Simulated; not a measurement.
Start from GaN in the wurtzite structure (space group P6_3mc, No. 186; a = 3.183 Å, c = 5.186 Å).

Modification: a hydrostatic pressure of 1.8 GPa.

Levels (PAW, earlier PAW set): PBEsol (420 eV, no spin-orbit coupling); r2SCAN (500 eV, without spin-orbit coupling).

The geometry is relaxed with PBEsol.

| Property | Value |
|---|---|
| PBEsol lowest conduction level above the VBM at special points | Γ 1.94 eV; A 4.27 eV; L 4.33 eV; M 4.97 eV |
| PBEsol pressure | 1.79 GPa |
| PBEsol gap character | direct at Γ |
| PBEsol electron mass | 0.16 mₑ along c, 0.18 mₑ across (at Γ) |

Task: What does r2SCAN give at this geometry for the lowest conduction level above the VBM at special points, gap character and electron mass?

Result: The lowest conduction level above the VBM at special points changes from Γ 1.94 eV; A 4.27 eV; L 4.33 eV; M 4.97 eV to Γ 2.41 eV; A 4.84 eV; L 4.93 eV; M 5.62 eV; the gap character is still direct at Γ; the electron mass becomes 0.17 mₑ along c, 0.19 mₑ across (at Γ) (PBEsol: 0.16 mₑ along c, 0.18 mₑ across (at Γ)).

Single points use the geometry relaxed with PBEsol. Load acts through the strain it causes; cell and atoms are relaxed under it. Effective masses come from finite differences of ±0.01 Å⁻¹. Whether these cells are dynamically stable was not tested.
